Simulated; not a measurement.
## Several settings converged on a (100) slab of MgSe (cut from a parent of space group no. 225; 8 atoms in the cell)

```
MgSe
1.0
    3.88011     0.00000     0.00000
   -3.88011     3.88011     0.00000
    0.00000     0.00000    22.23090
Mg Se
4 4
Direct
  0.00000   0.00000   0.43829
  0.00000   0.50000   0.31488
  0.00000   0.00000   0.68512
  0.00000   0.50000   0.56171
  0.00000   0.00000   0.31488
  0.00000   0.50000   0.43829
  0.00000   0.00000   0.56171
  0.00000   0.50000   0.68512
```

Base method: PBE, PAW files (plane waves).

Base settings: basis.ecutwfc = 420 eV; kpoints.mp_grid.grid = 7 7 1; hamiltonian.xc = pbe; hamiltonian.pseudopotentials = {kind: paw} (the program's default PAW files); scf.occupations.method = fermi_dirac; scf.occupations.width = 0.02 eV.

The count of work is k-points × plane waves × bands × iterations; it is no time. Core times come from one kind of shared machine, to one figure; runs under 30 s give none.

**The k-point mesh**

Only quantities that move along the ladder and can be compared are tabulated.

| kpoints.mp_grid.grid | free energy less the last step's (meV/atom) | largest difference of a force vector from the last step's (eV/Å) | gap on the mesh (eV) | count of work / last | core time / last (rough) |
|---|---|---|---|---|---|
| 2 2 1 | 269.99 | 0.470 | 1.745 | 0.038 | – |
| 3 3 1 | 53.41 | 0.082 | 2.010 | 0.038 | – |
| 4 4 1 | 13.01 | 0.029 | 1.834 | 0.077 | – |
| 5 5 1 | 3.72 | 0.008 | 2.028 | 0.077 | – |
| 6 6 1 | 1.14 | 0.003 | 1.837 | 0.13 | – |
| 7 7 1 | 0.39 | 0.001 | 1.995 | 0.13 | – |
| 8 8 1 | 0.14 | 0.000 | 1.839 | 0.19 | – |
| 9 9 1 | 0.05 | 0.000 | 1.932 | 0.19 | – |
| 10 10 1 | 0.02 | 0.000 | 1.841 | 0.27 | – |
| 12 12 1 | 0.00 | 0.000 | 1.839 | 0.36 | 0.4 |
| 14 14 1 | 0.00 | 0.000 | 1.839 | 0.46 | 0.5 |
| 16 16 1 | 0.00 | 0.000 | 1.840 | 0.58 | 0.6 |
| 19 19 1 | 0.00 | 0.000 | 1.858 | 0.71 | 0.7 |
| 22 22 1 | 0.00 | 0.000 | 1.839 | 1.0 | 1 |

Coarsest kpoints.mp_grid.grid that holds the free energy within 0.5 meV/atom of the last step, with all finer ones: 7 7 1, at 0.13 of the last step's count of work; the step before is off by 1.1 meV/atom.

Coarsest kpoints.mp_grid.grid that holds the forces within 0.02 eV/Å of the last step, with all finer ones: 5 5 1, at 0.077 of the last step's count of work; the step before is off by 0.029 eV/Å.

The gap on the mesh jumps up and down from mesh to mesh; it is no smooth measure of convergence.

**The depth of the slab**

On the (100) slab of MgSe (cut from a parent of space group no. 225; 4 atoms in the cell), and deeper slabs.

The mesh stays at the base's, so the ladder's end is converged at best in this setting alone.

Only quantities that move along the ladder and can be compared are tabulated.

| atoms | gap on the mesh (eV) | count of work / last |
|---|---|---|
| 4 | 2.072 | 0.071 |
| 8 | 1.995 | 0.21 |
| 12 | 1.898 | 0.39 |
| 16 | 1.869 | 0.69 |
| 20 | 1.857 | 1.0 |

Smallest size that holds the gap on the mesh within 0.1 eV of the last step, with all finer ones: 12, at 0.39 of the last step's count of work; the step before is off by 0.14 eV.

On the base run: the starting cell has typed, rounded lattice constants, without a prior relaxation at this level. The slab is cut from that crystal, and its faces are unrelaxed. Its lattice was rescaled by up to half a per cent. Spin polarisation is off, though cut faces can carry moments; a gap of a slab can lie between surface states. Another mesh or the band path of this cell gives a smaller gap, so this value is not converged in the mesh.

Keys are those of the program.
